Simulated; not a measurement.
This concerns the surface energy of the Os(0001) slab, the mean of its two faces. Reaction: 12 Os (hcp) → cell A.

Cell A: a slab of Os (hcp, P6₃/mmc) cut along (0001), 12 atoms, hexagonal cell of 2.75 Å (6.6 Å²), symmetry P-3m1 within 0.02 Å, 23.8 Å thick under 16 Å of vacuum, in-plane vectors held at the crystal's; planes from bottom to top: Os × 12; all atoms within 0.5 Å of the crystal's sites, in a cell too small to show a reconstruction; spin state with PBE: run without spin, k-point mesh 19×19×1.
```xyz
12
Lattice="2.7546 0.0000 0.0000 1.3773 2.3856 0.0000 0.0000 0.0000 39.9625" Properties=species:S:1:pos:R:3 pbc="T T T"
Os     2.7546     1.5904     8.0971
Os     0.0000     0.0000    10.1896
Os     2.7546     1.5904    12.3635
Os     0.0000     0.0000    14.5567
Os     2.7546     1.5904    16.7219
Os     0.0000     0.0000    18.8900
Os     2.7546     1.5904    21.0725
Os     0.0000     0.0000    23.2405
Os     2.7546     1.5904    25.4057
Os     0.0000     0.0000    27.5990
Os     2.7546     1.5904    29.7729
Os     0.0000     0.0000    31.8653
```

Reference: Os (hcp, P6₃/mmc), 2 atoms in the cell, the relaxed perfect crystal repeated, atoms not moved again; spin state with PBE: run without spin, k-point mesh 19×19×11 on the run's own vectors.

Computed with an electronic-structure code (plane waves, PAW), the program's default PAW set, cutoff 420 eV. The structures are at rest with PBE, within the held lattices. Neutral cells; Fermi-Dirac smearing of at most 0.10 eV in the solids, energies taken to zero width. A dispersion term (D3(BJ), or D4 for r2SCAN) was computed beside these levels and is taken off wherever the name lacks it. No zero-point or thermal terms. Cells are local rest points, mostly with their start's symmetry. Spin-orbit coupling is left out. No correction for cell size.

Task: What value does PBE give?

Result: 3.00 J/m², for 12 Os (hcp) → cell A.

The program is a code for electronic structure.
